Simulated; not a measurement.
Consider KF in the rock salt structure (space group Fm-3m, No. 225; a = 5.421 Å). Axes: x, y, z lie along the cube axes.

Method: PBE, without spin-orbit coupling.

Base values:

```
Property                            Result
---------------------  -------------------
Valence-band top at Γ  0.00, 0.00, 0.00 eV
```

Modification: compressive biaxial strain of 2.00 % in the plane normal to [001], as in epitaxy on a mismatched substrate; the out-of-plane cell vector and the atoms relax.

### Question
Predict the new ratio −ε⊥/ε∥, energy relative to the base and valence-band top at Γ.

### Answer
The ratio −ε⊥/ε∥ is 0.50; the energy grows by 3.6 meV/atom; the valence-band top at Γ (three highest levels, from the VBM) becomes 0.00, 0.00, -0.04 eV (base: 0.00, 0.00, 0.00 eV).

The levels and masses belong to the bands next to the band gap. Whether these cells are dynamically stable was not tested.
